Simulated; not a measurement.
**Input and output of a self-consistent single point for Hg3Pt (I4/mmm, 4 atoms in the cell) (unnamed code)**

Computed with LDA (PW92), PAW files made with PBE (plane waves; the unnamed code).

Input:

Unnamed-code input:
```yaml
# Hg3Pt
crystal:
  lattice:
    - [-2.10218500, 2.10218500, 4.63253000]
    - [2.10218500, -2.10218500, 4.63253000]
    - [2.10218500, 2.10218500, -4.63253000]
  atoms:
    - { symbol: Hg, position: [0.75000000, 0.25000000, 0.50000000] }
    - { symbol: Hg, position: [0.25000000, 0.75000000, 0.50000000] }
    - { symbol: Hg, position: [0.50000000, 0.50000000, 0.00000000] }
    - { symbol: Pt, position: [0.00000000, 0.00000000, 0.00000000] }
basis:
  ecutwfc: 420.0
kpoints:
  mp_grid:
    grid: [8, 8, 8]
hamiltonian:
  xc: lda
  pseudopotentials:
    paw: { folder: ./paw }
    kind: paw
scf:
  occupations:
    method: fermi_dirac
    width: 0.1
output:
  forces: true
  eigenvalues: true
  stress: true
```

Output (repeated stretches shortened):

```
WARN dft: RAYON_NUM_THREADS=1 ignored (pool sized by the plan → 1); use --threads N
Pseudopotentials: kind: paw
Pseudopotential: Hg, paw, valence charge 20
Pseudopotential: Pt, paw, valence charge 18
Crystal: 4 atoms, lattice volume = 81.888 Å³
Basis set: ecut = 420 eV, 1571 PW (Γ)
Bands: 47, of which v1, the nominal top of the filled ones, is band 39 counted from 1 (38 counted from 0)
Symmetry: 16 space group operations
Space group: I4/mmm (ITA 139), of the structure as read, at distance tolerance 4.3e-5 Å
k-points: 59 of 512
PAW frozen core: Hg, regenerated for the run's functional, and the local potential with it
PAW frozen core: Pt, regenerated for the run's functional, and the local potential with it
Initial density: superposition of atomic densities (chi_scale 0.1, normalization cell, long waves kept (reshape's long-wave potential 0.00 eV rms))
Initial wavefunctions: pseudopotential atomic-orbital guess
Eigensolver: davidson
Functional: x = slater, c = lda
SCF iter   1: F=—  HF=-52818.766078 eV  |F-HF|=—  |Δ(HF+E_count)|=         —  Δρ=6.30e-2  dr2=4.50e0  ethr=3.10e-3  ⟨swp⟩=6.5  Hψ=9285  notcnv=0  defer=18
all-band conjugate gradients solve this SCF's bands
preconditioner: auto → Kerker (q_TF=auto, 2.706 Å⁻¹)
SCF iter   2: F=—  HF=-52818.128517 eV  |F-HF|=—  |Δ(HF+E_count)|=   6.38e-1  Δρ=3.26e-2  dr2=1.22e0  ethr=3.10e-3  ⟨swp⟩=2.0  Hψ=3701  notcnv=0  defer=73
SCF iter   3: F=—  HF=-52817.879540 eV  |F-HF|=—  |Δ(HF+E_count)|=   2.49e-1  Δρ=5.10e-3  dr2=1.77e-2  ethr=1.56e-3  ⟨swp⟩=2.0  Hψ=3439  notcnv=0  defer=80
SCF iter   4: F=—  HF=-52817.879956 eV  |F-HF|=—  |Δ(HF+E_count)|=   4.16e-4  Δρ=9.83e-4  dr2=6.50e-4  ethr=2.27e-5  ⟨swp⟩=2.5  Hψ=4595  notcnv=0  defer=81
SCF iter   5: F=—  HF=-52817.879963 eV  |F-HF|=—  |Δ(HF+E_count)|=   6.86e-6  Δρ=2.51e-4  dr2=5.66e-5  ethr=8.34e-7  ⟨swp⟩=2.1  Hψ=4035  notcnv=0  defer=81
SCF iter   6: F=—  HF=-52817.879969 eV  |F-HF|=—  |Δ(HF+E_count)|=   6.02e-6  Δρ=7.39e-5  dr2=4.24e-6  ethr=7.25e-8  ⟨swp⟩=2.7  Hψ=4250  notcnv=0  defer=81
SCF iter   7: F=—  HF=-52817.879969 eV  |F-HF|=—  |Δ(HF+E_count)|=   2.64e-7  Δρ=2.05e-5  dr2=3.55e-7  ethr=5.43e-9  ⟨swp⟩=2.1  Hψ=3954  notcnv=0  defer=81
SCF iter   8: F=-52817.879968 eV  HF=-52817.879969 eV  |F-HF|=1.81e-8  |Δ(HF+E_count)|=   5.24e-8  Δρ=5.85e-6  dr2=3.01e-8  ethr=1.28e-10  ⟨swp⟩=8.9  Hψ=10892  notcnv=0
SCF 1 converged in 8 iterations: F = -52817.879968 eV  dr2 = 3.01e-8
SCF converged after 8 iterations
Free energy (F): -52817.879968 eV
Harris-Foulkes:  -52817.879969 eV  (|F-HF|=1.81e-8)
Internal energy: -52817.836880 eV  (E = F + TS)
E sigma→0 (E₀):  -52817.858424 eV
Entropy (-TS):   -0.043088 eV (-10.772 meV/atom)
Fermi energy:    16.906532 eV
--- Per-component energies (eV) ---
  E_band       = -1282.021815
  E_kinetic    = 2321.346244
  E_local      = -8615.753771  (includes V_loc(G=0)·N_el)
  E_nonlocal   = 482.092105
  E_hartree    = 3625.613765
  E_xc         = -856.474800
  E_vxc        = -1017.207130  (∫ρ·V_xc dr)
  E_paw        = -38206.258476  (= ΣΔE_a)
  E_vpaw       = -1703.718793  (= ΣTr[D̂ρ^β])
  E_aug_tail   = 0.002306  (compensation charges beyond the density's cutoff)
  E_ewald      = -11570.596596
  E_core_change = 2.192343  (= ΣΔE_core)
  E_smearing   = -0.043088  (= −TS)
  E_closure    = -0.000000  (closes the sum)
  Σ components = -52817.879968   (vs F -52817.879968, Δ=0.00e0)
--- Forces (eV/Å), atoms counted from 1 ---
  atom   1  Hg     0.00000000     0.00000000     0.00000000
   [... zero for the other atoms too ...]
  max |Σ_I F_I| component: 1.39e-17 eV/Å
--- Stress (GPa, compression-positive) ---
      -10.300478       0.000000       0.000000
        0.000000     -10.300478      -0.000000
       -0.000000      -0.000000     -10.297201
  P = ⅓ Tr σ = -10.2994 GPa (-102.994 kbar)
  The stress holds the Pulay correction. Without it, at fixed plane waves, as pw.x and ABINIT print it: P = -10.3469 GPa
--- Band table (eV; the first three rows and the last of 59) ---
  k-point 0: bands = ["-98.4251", "-98.4221", "-98.2842", "-80.9080", "-46.6557", "-46.6557", "-46.6063", "-46.6063", "-46.5899", "-46.5771", "-46.4922", "-46.4648", "-46.4648", "-34.9625", "-34.9622", "-34.9622", "7.1446", "8.4980", "8.6301", [...]
  k-point 1: bands = ["-98.4249", "-98.4223", "-98.2842", "-80.9080", "-46.6566", "-46.6479", "-46.6142", "-46.6057", "-46.5887", "-46.5780", "-46.4925", "-46.4649", "-46.4646", "-34.9625", "-34.9625", "-34.9624", "7.4600", "8.6120", "8.8173", [...]
  k-point 2: bands = ["-98.4243", "-98.4228", "-98.2842", "-80.9080", "-46.6587", "-46.6333", "-46.6290", "-46.6042", "-46.5857", "-46.5801", "-46.4936", "-46.4651", "-46.4642", "-34.9630", "-34.9627", "-34.9625", "8.2076", "8.8966", "8.9898", [...]
  k-point 58: bands = ["-98.4251", "-98.4221", "-98.2842", "-80.9080", "-46.6562", "-46.6562", "-46.6060", "-46.6060", "-46.5856", "-46.5770", "-46.4965", "-46.4647", "-46.4647", "-34.9627", "-34.9622", "-34.9622", "8.3020", "8.4015", "8.6201", [...]
```

The run converged in 8 iterations.

The starting cell comes from a database of computed structures (which also holds hypothetical and non-ambient phases and stackings), without a prior relaxation at this level. Spin-orbit coupling is off. Spin polarisation is off. With a pressure of about -10 GPa the cell is away from its equilibrium volume at this level. The unnamed code's pressure includes its estimate of the finite-basis (Pulay) stress.
